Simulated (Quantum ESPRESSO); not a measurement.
**Worked example: self-consistent single point of Co₄N (Pm-3m, 5 atoms in the cell) in Quantum ESPRESSO**

Computed with PBEsol, GBRV 1.5 ultrasoft (PBESOL) pseudopotentials (plane waves; Quantum ESPRESSO).

Input as run:

```fortran
&CONTROL
 calculation = 'scf',
 outdir = './tmp',
 pseudo_dir = './',
 verbosity = 'high',
 tprnfor = .true.,
 tstress = .true.,
/
&SYSTEM
 ibrav = 0,
 nat = 5,
 ntyp = 2,
 ecutwfc = 50,
 ecutrho = 400,
 occupations = 'smearing',
 smearing = 'fd',
 degauss = 0.0073499,
 nspin = 2,
 starting_magnetization(1) = 0.176,
/
&ELECTRONS
 conv_thr = 1e-10,
 mixing_beta = 0.3,
/
ATOMIC_SPECIES
Co    58.9332  co_pbesol_v1.2.uspp.F.UPF
N     14.0070  n_pbesol_v1.2.uspp.F.UPF
ATOMIC_POSITIONS {crystal}
Co    0.5000000000    0.0000000000    0.0000000000
Co    0.0000000000    0.5000000000    0.0000000000
Co    0.0000000000    0.0000000000    0.5000000000
Co    0.5000000000    0.5000000000    0.5000000000
N     0.0000000000    0.0000000000    0.0000000000
K_POINTS {automatic}
9 9 9  0 0 0
CELL_PARAMETERS {angstrom}
   3.7095300000     0.0000000000     0.0000000000
   0.0000000000     3.7095300000     0.0000000000
   0.0000000000     0.0000000000     3.7095300000
```

The program printed (abridged):

```
     Message from routine setup:
     using ibrav=0 with symmetry is DISCOURAGED, use correct ibrav instead
     G-vector sticks info
     --------------------
     sticks:   dense  smooth     PW     G-vecs:    dense   smooth      PW
     Sum        1565     777    241                46585    16375    2721

     bravais-lattice index     =            0
     lattice parameter (alat)  =       7.0100  a.u.
     unit-cell volume          =     344.4715 (a.u.)^3
     number of atoms/cell      =            5
     number of atomic types    =            2
     number of electrons       =        73.00
     number of Kohn-Sham states=           44
     kinetic-energy cutoff     =      50.0000  Ry
     charge density cutoff     =     400.0000  Ry
     scf convergence threshold =      1.0E-10
     mixing beta               =       0.3000
     number of iterations used =            8  plain     mixing
     Exchange-correlation= SLA  PW   PSX  PSC
                           (   1   4  10   8   0   0   0)

     crystal axes: (cart. coord. in units of alat)
               a(1) = (   1.000000   0.000000   0.000000 )
               a(2) = (   0.000000   1.000000   0.000000 )
               a(3) = (   0.000000   0.000000   1.000000 )

     reciprocal axes: (cart. coord. in units 2 pi/alat)
               b(1) = (  1.000000  0.000000  0.000000 )
               b(2) = (  0.000000  1.000000  0.000000 )
               b(3) = (  0.000000  0.000000  1.000000 )

     ./co_pbesol_v1.2.uspp.F.UPF
     Pseudo is Ultrasoft + core correction, Zval = 17.0
     Using radial grid of  863 points,  6 beta functions with:
     Q(r) pseudized with  8 coefficients,  rinner =    1.200   1.200   1.200
                                                       1.200   1.200

     ./n_pbesol_v1.2.uspp.F.UPF
     Pseudo is Ultrasoft + core correction, Zval =  5.0
     Using radial grid of  729 points,  4 beta functions with:
   [... lines left out ...]
         4        Co     tau(   4) = (   0.5000000   0.5000000   0.5000000  )
         5        N      tau(   5) = (   0.0000000   0.0000000   0.0000000  )

   Crystallographic axes

     site n.     atom                  positions (cryst. coord.)
         1        Co     tau(   1) = (  0.5000000  0.0000000  0.0000000  )
         2        Co     tau(   2) = (  0.0000000  0.5000000  0.0000000  )
         3        Co     tau(   3) = (  0.0000000  0.0000000  0.5000000  )
         4        Co     tau(   4) = (  0.5000000  0.5000000  0.5000000  )
         5        N      tau(   5) = (  0.0000000  0.0000000  0.0000000  )

     number of k points=    35  Fermi-Dirac smearing, width (Ry)=  0.0073
                       cart. coord. in units 2pi/alat
        k(    1) = (   0.0000000   0.0000000   0.0000000), wk =   0.0013717
        k(    2) = (   0.0000000   0.0000000   0.1111111), wk =   0.0082305
        k(    3) = (   0.0000000   0.0000000   0.2222222), wk =   0.0082305
   [... 32 lines left out ...]

     Dense  grid:    46585 G-vectors     FFT dimensions: (  45,  45,  45)

     Smooth grid:    16375 G-vectors     FFT dimensions: (  32,  32,  32)

     Initial potential from superposition of free atoms

     starting charge      69.0000, renormalised to      73.0000
     Self-consistent Calculation

     iteration #  1     ecut=    50.00 Ry     beta= 0.30
     Davidson diagonalization with overlap

---- Real-time Memory Report at c_bands before calling an iterative solver
           192 MiB given to the printing process from OS
           137 MiB allocation reported by mallinfo(arena+hblkhd)
------------------
     ethr =  1.00E-02,  avg # of iterations =  2.8

     total energy              =   -1205.75038196 Ry
     estimated scf accuracy    <      30.81432264 Ry

     total magnetization       =     6.79 Bohr mag/cell
     absolute magnetization    =     7.14 Bohr mag/cell

     iteration #  2     ecut=    50.00 Ry     beta= 0.30
     Davidson diagonalization with overlap

---- Real-time Memory Report at c_bands before calling an iterative solver
           324 MiB given to the printing process from OS
           182 MiB allocation reported by mallinfo(arena+hblkhd)
------------------
     ethr =  1.00E-02,  avg # of iterations =  3.5

     total energy              =   -1210.97469599 Ry
   [... lines left out ...]
           190 MiB allocation reported by mallinfo(arena+hblkhd)
------------------
     ethr =  1.52E-13,  avg # of iterations =  2.3

     total energy              =   -1213.18033310 Ry
     estimated scf accuracy    <          2.1E-10 Ry

     total magnetization       =     6.33 Bohr mag/cell
     absolute magnetization    =     6.77 Bohr mag/cell

     iteration # 25     ecut=    50.00 Ry     beta= 0.30
     Davidson diagonalization with overlap

---- Real-time Memory Report at c_bands before calling an iterative solver
           341 MiB given to the printing process from OS
           190 MiB allocation reported by mallinfo(arena+hblkhd)
------------------
     ethr =  1.52E-13,  avg # of iterations =  1.3

     Magnetic moment per site  (integrated on atomic sphere of radius R)
     atom   1 (R=0.206)  charge= 13.9934  magn=  1.4081
     atom   2 (R=0.206)  charge= 13.9934  magn=  1.4081
     atom   3 (R=0.206)  charge= 13.9934  magn=  1.4081
     atom   4 (R=0.206)  charge= 13.9537  magn=  1.8493
     atom   5 (R=0.206)  charge=  4.0725  magn=  0.0861
     End of self-consistent calculation

 ------ SPIN UP ------------

          k = 0.0000 0.0000 0.0000 (  2103 PWs)   bands (ev):

   -78.8876 -78.8558 -78.8381 -78.8381 -42.5907 -42.5907 -42.5907 -42.2786
   -42.2786 -42.2786 -42.0855 -42.0855 -42.0855 -42.0767 -42.0767 -42.0767
    -0.8094   9.8798  11.7419  11.7419  11.7419  12.4080  12.4080  12.5065
    12.5065  12.5065  14.2599  14.2599  14.2599  14.9571  14.9571  15.7383
    15.7383  15.9227  15.9227  15.9227  16.1088  16.2438  16.2438  16.2438
    19.0812  21.9193  21.9193  21.9193

     occupation numbers
     1.0000   1.0000   1.0000   1.0000   1.0000   1.0000   1.0000   1.0000
     1.0000   1.0000   1.0000   1.0000   1.0000   1.0000   1.0000   1.0000
     1.0000   1.0000   1.0000   1.0000   1.0000   1.0000   1.0000   1.0000
     1.0000   1.0000   1.0000   1.0000   1.0000   1.0000   1.0000   1.0000
     1.0000   1.0000   1.0000   1.0000   1.0000   1.0000   1.0000   1.0000
     0.0000   0.0000   0.0000   0.0000

          k = 0.0000 0.0000 0.1111 (  2052 PWs)   bands (ev):

   -78.8867 -78.8558 -78.8388 -78.8381 -42.5900 -42.5900 -42.5897 -42.2778
   -42.2778 -42.2770 -42.0860 -42.0860 -42.0856 -42.0798 -42.0776 -42.0776
    -0.7480   9.9206  11.3466  11.5421  11.5421  12.4793  12.4812  12.5491
    12.7164  12.7164  14.2091  14.3086  14.3086  14.9686  15.0894  15.7166
    15.7316  15.9229  15.9424  15.9424  16.0610  16.1265  16.1265  16.2439
    19.1814  21.2677  22.0899  22.0899

     occupation numbers
     1.0000   1.0000   1.0000   1.0000   1.0000   1.0000   1.0000   1.0000
     1.0000   1.0000   1.0000   1.0000   1.0000   1.0000   1.0000   1.0000
     1.0000   1.0000   1.0000   1.0000   1.0000   1.0000   1.0000   1.0000
     1.0000   1.0000   1.0000   1.0000   1.0000   1.0000   1.0000   1.0000
     1.0000   1.0000   1.0000   1.0000   1.0000   1.0000   1.0000   1.0000
     0.0000   0.0000   0.0000   0.0000

   [... 33 blocks of this kind left out ...]

 ------ SPIN DOWN ----------

          k = 0.0000 0.0000 0.0000 (  2103 PWs)   bands (ev):

   -76.8889 -76.8572 -76.8572 -76.2875 -40.7337 -40.7337 -40.7337 -40.1910
   [... lines left out ...]
     0.0000   0.0000   0.0000   0.0000

   [... 33 blocks of this kind left out ...]

     the Fermi energy is    17.2478 ev

!    total energy              =   -1213.18033310 Ry
     estimated scf accuracy    <          4.6E-12 Ry
     smearing contrib. (-TS)   =      -0.01507207 Ry
     internal energy E=F+TS    =   -1213.16526103 Ry

     The total energy is F=E-TS. E is the sum of the following terms:
     one-electron contribution =    -660.36478048 Ry
     hartree contribution      =     374.61113965 Ry
     xc contribution           =    -134.78808912 Ry
     ewald contribution        =    -792.62353108 Ry

     total magnetization       =     6.33 Bohr mag/cell
     absolute magnetization    =     6.77 Bohr mag/cell

     convergence has been achieved in  25 iterations

     Forces acting on atoms (cartesian axes, Ry/au):

     atom    1 type  1   force =     0.00000000    0.00000000    0.00000000
   [... zero for the other atoms too ...]

     Total force =     0.000000     Total SCF correction =     0.000000

          total   stress  (Ry/bohr**3)                   (kbar)     P=      -79.59
  -0.00054101   0.00000000   0.00000000          -79.59        0.00        0.00
   0.00000000  -0.00054101   0.00000000            0.00      -79.59        0.00
   0.00000000   0.00000000  -0.00054101            0.00        0.00      -79.59

   JOB DONE.
```

The run converged in 25 iterations.

The starting cell comes from a database of computed structures (which also holds hypothetical and non-ambient phases and stackings), without a prior relaxation at this level. The magnetic order is the one reached from the typed start; others were not searched systematically. With a pressure of about -8 GPa the cell is away from its equilibrium volume at this level.

Cost on one core of a shared machine: roughly 2 min.
